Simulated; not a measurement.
Run on MgMnSb₄O₁₂ (P1, 18 atoms in the cell): relaxation of cell and atoms.

Level of theory: PBEsol+U, default PAW files made with PBE (plane waves).

```xyz
18
Lattice="5.2985 0.0000 0.0000 0.0051 5.5442 0.0000 0.0022 0.3554 7.6190" Properties=species:S:1:pos:R:3 pbc="T T T"
Mg     0.0060     3.4697     5.9144
Mn     5.2801     3.1541     2.0133
Sb     5.2805     0.3538     7.5300
Sb     2.6719     2.7934     3.7745
Sb     0.0438     5.6646     3.7290
Sb     2.6378     3.0032     7.5486
O      3.8232     4.3616     3.2138
O      4.7268     5.5066     5.6261
O      3.6819     1.0333     0.4180
O      4.3200     1.7522     3.2610
O      0.9611     2.0040     7.0207
O      3.3700     2.8750     5.6531
O      2.0113     2.7172     1.8373
O      4.3186     3.7194     0.2210
O      0.9894     3.8502     4.1374
O      1.4810     4.5648     7.0070
O      0.6043     5.3688     1.8029
O      1.6442     1.1583     4.2110
```
Moments meant for the start (each program seeds them in its own way; μB, in the order of the atoms Mg Mn Sb Sb Sb Sb O O O O O O O O O O O O): 0.0 4.0 0.0 0.0 0.0 0.0 0.0 0.0 0.0 0.0 0.0 0.0 0.0 0.0 0.0 0.0 0.0 0.0.

Reference input (self-consistent single point, DFT, PBEsol+U, plane waves, default PAW files made with PBE): basis.ecutwfc = 420 eV; kpoints.mp_grid.grid = 3 3 3; kpoints.mp_grid.shift = 0.5 0.5 0.5; hamiltonian.xc = pbesol; hamiltonian.pseudopotentials = {kind: paw} (the program's default PAW files); hamiltonian.hubbard.sites = [{species: Mn, l: d, u_eff: 3.9}] eV; magnetization.spin_polarized = true; scf.occupations.method = gaussian; scf.occupations.width = 0.05 eV. This run's input differs from it in these lines:

Input:
```diff
@@ -26,3 +26,3 @@
 basis:
-  ecutwfc: 420.0 eV
+  ecutwfc: 250.0 eV
 kpoints:
@@ -37,2 +37,4 @@
   occupations: { method: gaussian, width: 0.05 eV }
+relax:
+  cell: {}
 output:
```

Log, with long lists cut:

```
   [... SCF lines of the steps left out ...]
relax step   1: F+E_penalty+E_count = -38111.31584998 eV  Δ(F+E_penalty+E_count) = +0.000e0 eV  max|allowed force component| = 2.358e-1 eV/Å  Δτ_max = 0.0000 Å  P = -5.323 GPa  Ω = 223.816 Å³  (13 SCF iters, dr2 threshold 1.00e-7 eV, accepted)
relax step   2: F+E_penalty+E_count = -38115.66173647 eV  Δ(F+E_penalty+E_count) = -4.346e0 eV  max|allowed force component| = 2.352e-1 eV/Å  Δτ_max = 0.0419 Å  P = +13.175 GPa  Ω = 216.415 Å³  energy of the carried Pulay correction = +4.596e0 eV  [...]
   [... lines left out ...]
relax step  45: F+E_penalty+E_count = -38111.80886580 eV  Δ(F+E_penalty+E_count) = +7.259e-4 eV  max|allowed force component| = 2.274e-3 eV/Å  Δτ_max = 0.0008 Å  P = +0.005 GPa  Ω = 215.891 Å³  energy of the carried Pulay correction = -7.369e-4 eV  [...]
relax step  46: F+E_penalty+E_count = -38111.81868066 eV  Δ(F+E_penalty+E_count) = -9.815e-3 eV  max|allowed force component| = 3.787e-3 eV/Å  Δτ_max = 0.0000 Å  P = -0.007 GPa  Ω = 215.891 Å³  stress off target by 4.73e-2 GPa  SCF on the basis [...]
basis re-selected at this cell: Δ(F+E_penalty+E_count) = -9.815e-3 eV, ΔP = -0.012 GPa vs the last step
Stability not checked: this state was not tested for a lower state beside it, because too few of the mixer's solves of this state at the end of the SCF gave a …
Magnetization: 5.0000 μB (81.0000 up, 76.0000 down)
Absolute magnetization: 5.0200 μB (∫|ρ↑−ρ↓|, with the PAW one-centre terms)
Spin contamination: 0.0076 ħ² per cell (⟨S²⟩ above its minimum at these occupations)
   [... lines left out ...]
Free energy (F): -38111.818681 eV
Fermi energy:    9.279141 eV
  cell:  # Å, volume = 215.8911 Å³
Crystal: 18 atoms, lattice volume = 215.891 Å³
preconditioner: auto → Kerker (q_TF=auto, 2.587 Å⁻¹)
spin=Collinear: Kerker preconditioning applied to the charge; magnetization (m = ρ↑ − ρ↓) channel mixes plain (no charge-response kernel on spin).
preconditioner: auto → Resta (q_TF=auto, 2.587 Å⁻¹)
spin=Collinear: Resta preconditioning applied to the charge; magnetization (m = ρ↑ − ρ↓) channel mixes plain (no charge-response kernel on spin).
spin-set hold released at iteration 4 (site moments contracting)
Absolute magnetization: 5.0200 μB (∫|ρ↑−ρ↓|, with the PAW one-centre terms)
   [... lines left out ...]
    - { symbol: O, position: [0.18652413890990882, 0.6626224333914074, 0.5452487278911314] }
    - { symbol: O, position: [0.28540201239955193, 0.7688753929542111, 0.9171513257050145] }
    - { symbol: O, position: [0.1212837714860829, 0.9535289211592204, 0.23782101322100418] }
    - { symbol: O, position: [0.3039833412429061, 0.1765079962791784, 0.5564851938434175] }
```

The run converged. 

Summary of the result:
| Property | Value |
|---|---|
| Free energy E − TS (on the zero of these files) | -38111.8187 eV |
| Top of the valence band (on the code's own zero) | 8.53 eV |
| Gap on the k-point mesh | 1.49 eV |
| Pressure | -0.01 GPa |
| Largest force (vector length) | 0.004 eV/Å |
| Size of the cell's spin moment | 5.00 μB |
| Hubbard energy | 0.569 eV |
| Final cell | a = 5.2404 Å, b = 5.4820 Å, c = 7.5206 Å, α = 87.80°, β = 89.96°, γ = 89.92° |
| Final volume per atom | 11.99 Å³ |
| Self-consistent calculations in the run | 47 |

The starting cell comes from a database of computed structures (which also holds hypothetical and non-ambient phases and stackings), without a prior relaxation at this level. Spin-orbit coupling is off. With one magnetic atom in the cell only a parallel order is possible. With U or open f shells several self-consistent states can exist. The program's pressure includes its estimate of the finite-basis (Pulay) stress. Without the estimate this run gives -100.34 GPa. The cutoff lies below the one recommended for these files: the total energy is far from converged with it, and the cell and gap can be off too. The shifted mesh does not hold Γ, so a gap read on it misses any band edge there.

These are the values that this program gave, and no reference: magnets with a U can end in a higher state.

Cost on one core of a shared machine: roughly 30 min.
